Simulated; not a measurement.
The parent structure is ZnS in the zinc blende structure (space group F-43m, No. 216; a = 5.389 Å).

The other end (x = 1) is ZnSe in the zinc blende structure (space group F-43m, No. 216): 22.73 Å³/atom, gap 1.87 eV.

The values are results of Kohn–Sham DFT with the r2SCAN functional, run with PAW and 500 eV plane waves, without spin-orbit coupling, not measurements.

For the base:

| Item | Result |
|---|---|
| Valence-band top at Γ | 0.00, 0.00, 0.00 eV |
| Band gap | 2.70 eV |
| Electron mass | 0.19 mₑ (at Γ) |

Now apply this change: Se replaces 50.0 % of the S, ordered in a cell of 8 atoms (starting symmetry P-4m2) and fully relaxed.

Starting cell:

```
CELL_PARAMETERS angstrom
      0.00000    -2.76537    -2.76537
      0.00000    -2.76537     2.76537
    -11.06148     0.00000     0.00000
ATOMIC_POSITIONS crystal
  S  0.50000 0.00000 0.62500
  Se 0.00000 0.50000 0.37500
  Se 0.50000 0.00000 0.12500
  S  0.00000 0.50000 0.87500
  Zn 0.00000 0.00000 0.00000
  Zn 0.50000 0.50000 0.75000
  Zn 0.00000 0.00000 0.50000
  Zn 0.50000 0.50000 0.25000
```

Estimate the effect on the valence-band top at Γ, band gap and electron mass.

The valence-band top at Γ (three highest levels, from the VBM) changes from 0.00, 0.00, 0.00 eV to 0.00, 0.00, -0.09 eV; the band gap shrinks by 0.525 eV to 2.18 eV; the electron mass goes from 0.19 mₑ (at Γ) to 0.16 mₑ (at Γ).

Each cell is one ordered arrangement of few atoms, which overstates ordering effects compared with a random alloy. Effective masses come from finite differences of ±0.01 Å⁻¹. No phonon test of stability was made.
